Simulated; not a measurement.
```
CELL_PARAMETERS angstrom
      0.00000     2.12290     2.04407
      2.12290     0.00000     2.04407
      2.12290     2.12290     0.00000
ATOMIC_POSITIONS crystal
  Mg 0.00000 0.00000 0.00000
  O  0.50000 0.50000 0.50000
```

These are PBE, rigid bands (plane waves, PAW, scalar-relativistic) values and carry that method's errors. Condition of this run: uniaxial stress along [001] of 9 GPa (compression positive) (the target of the relaxation). How the cell was made: cell and atoms relaxed with PBEsol, then loaded as said.

Predict the electron conductivity mass (n e² τ/σ) at 300 K, by direction if it differs.

0.35 (x), 0.35 (y), 0.38 (z) mₑ.

What conductivity effective mass do dilute holes have at 300 K?

2.1 (x), 2.1 (y), 2.0 (z) mₑ.

And the band gap?

4.84 eV at this level; semilocal functionals usually fall short of the measured gap.

Rigid bands, one relaxation time for all states, no polarons. Spin-orbit coupling is left out. Geometry: cell and atoms relaxed with PBEsol.
